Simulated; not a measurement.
Faces of C54 TiSi2 (indexed with a the shortest axis, 4.81 Å, and c the longest) in 1x1 cells, as slabs relaxed from ideal cuts; for each face the lowest of the symmetric, stoichiometric cuts and spin starts that were computed. The slabs keep the symmetry of their cuts; real faces may buckle, or reconstruct in larger cells. No spin-orbit coupling, no Hubbard U.

All values below come from PBE (plane waves to 420 eV, PAW).

```
face   cell area (Å²)  outermost plane spacing of the ideal cut (Å)  γ unrelaxed (J/m²)  γ relaxed (J/m²)  work function, top face (eV)
-----  --------------  --------------------------------------------  ------------------  ----------------  ----------------------------
(001)           19.88                                          2.14                1.92                 …                          3.71
(011)           28.61                                          0.97                2.03                 …                          4.85
(111)           22.76                                          0.33                2.29              2.15                             …
```

Task: Complete the blanks.

Result: 
- (001), γ relaxed (J/m²): 1.90
- (011), γ relaxed (J/m²): 1.92
- (111), work function, top face (eV): 3.30
